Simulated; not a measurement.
Input and output of a self-consistent single point for a (001) slab of NiO (cut from a parent of space group no. 225; 8 atoms in the cell) (unnamed code).

Computed with PBEsol, default PAW files made with PBE (plane waves; the unnamed code).

```yaml
crystal:
  lattice:
    - [2.94093, 0.00000, 0.00000]
    - [-2.94093, 2.94093, 0.00000]
    - [0.00000, 0.00000, 20.23861]
  atoms:
    - { symbol: Ni, position: [0.00000, 0.00000, 0.44862], spin: 2.0 }
    - { symbol: Ni, position: [0.00000, 0.50000, 0.34587], spin: 2.0 }
    - { symbol: Ni, position: [0.00000, 0.00000, 0.65413], spin: 2.0 }
    - { symbol: Ni, position: [0.00000, 0.50000, 0.55138], spin: 2.0 }
    - { symbol: O, position: [0.00000, 0.50000, 0.44862] }
    - { symbol: O, position: [0.00000, 0.00000, 0.34587] }
    - { symbol: O, position: [0.00000, 0.50000, 0.65413] }
    - { symbol: O, position: [0.00000, 0.00000, 0.55138] }
```
(The spins are starting values, not results.)

Reference input (self-consistent single point, DFT, PBEsol, plane waves, default PAW files made with PBE): basis.ecutwfc = 420 eV; kpoints.mp_grid.grid = 9 9 1; hamiltonian.xc = pbesol; hamiltonian.pseudopotentials = {kind: paw} (the program's default PAW files); magnetization.spin_polarized = true; scf.occupations.method = fermi_dirac; scf.occupations.width = 0.01 eV. This run's input differs from it in these lines:

Unnamed-code input:
```diff
@@ -16,3 +16,3 @@
 basis:
-  ecutwfc: 420.0
+  ecutwfc: 210.0
 kpoints:
```

Log, with long lists cut:

```
SCF iter   1: F=—  HF=-25397.890765 eV  |F-HF|=—  |Δ(HF+E_count)|=         —  Δρ=7.06e-2 (↑6.01e-2 ↓7.06e-2)  dr2=1.31e1  dr2_m=7.95e-1  M=8.128 μB ∫|m|=8.349 μB  β_m=0.30  ethr=3.10e-3  ⟨swp⟩=7.4  Hψ=7816  notcnv=0  defer=17
Mixer restart at iter 1: flushing history
all-band conjugate gradients solve this SCF's bands
preconditioner: auto → LDOS
spin=Collinear: LDOS preconditioning applied to the charge; magnetization (m = ρ↑ − ρ↓) channel mixes plain (no charge-response kernel on spin).
   [... lines left out ...]
SCF iter  31: F=-25396.791045 eV  HF=-25396.791046 eV  |F-HF|=1.76e-7  |Δ(HF+E_count)|=   2.47e-7  Δρ=5.35e-6 (↑5.35e-6 ↓4.74e-6)  dr2=1.42e-7  dr2_m=1.65e-8  M=0.705 μB ∫|m|=4.827 μB  β_m=0.86  ethr=5.85e-11  ⟨swp⟩=2.2  Hψ=3253  notcnv=0  defer=259
SCF iter  32: F=-25396.791046 eV  HF=-25396.791046 eV  |F-HF|=1.89e-8  |Δ(HF+E_count)|=   3.80e-8  Δρ=1.79e-6 (↑1.79e-6 ↓1.41e-6)  dr2=1.47e-8  dr2_m=2.51e-9  M=0.705 μB ∫|m|=4.827 μB  ethr=5.85e-11  ⟨swp⟩=11.5  Hψ=8695  notcnv=0
SCF 1 converged in 32 iterations: F = -25396.791046 eV  dr2 = 1.47e-8
   [... lines left out ...]
WARN: the starting moments were not kept: 2 of 4 ended reversed and 2 kept their direction, counting a site from 0.1 μB …
Absolute magnetization: 4.8354 μB (∫|ρ↑−ρ↓|, with the PAW one-centre terms)
Free energy (F): -25396.791046 eV
Fermi energy:    2.628887 eV
   [... lines left out ...]
  atom   8  O      0.00000000     0.00000000    -0.63019930
--- Stress (GPa, compression-positive) ---
      -15.000173       0.000000       0.000000
        0.000000     -15.000173       0.000000
        0.000000       0.000000     -10.418618
  P = ⅓ Tr σ = -13.4730 GPa (-134.730 kbar)
  The stress holds the Pulay correction. Without it, at fixed plane waves, as pw.x and ABINIT print it: P = -255.2036 GPa
```

The run converged in 32 iterations. 

The starting cell has typed, rounded lattice constants, without a prior relaxation at this level. The slab is cut from that crystal, and its faces are unrelaxed. Its lattice was rescaled by up to half a per cent. The magnetic order is the one reached from a ferromagnetic start, whereas bulk NiO is an antiferromagnetic insulator; other orders were not searched systematically, and the slab comes out metallic at both cutoffs. The program warned that a starting moment was not kept. The largest force is 1.21 eV/Å here, against 0.47 eV/Å in the same geometry at 420 eV. The cutoff lies below the one recommended for these files, and the results are far from converged with it: at 420 eV the free energy is -25456.138 eV, and all four Ni moments stay parallel, where two of them reversed here.

These are the values that this program gave, and no reference: magnetic slabs can end in a higher state.
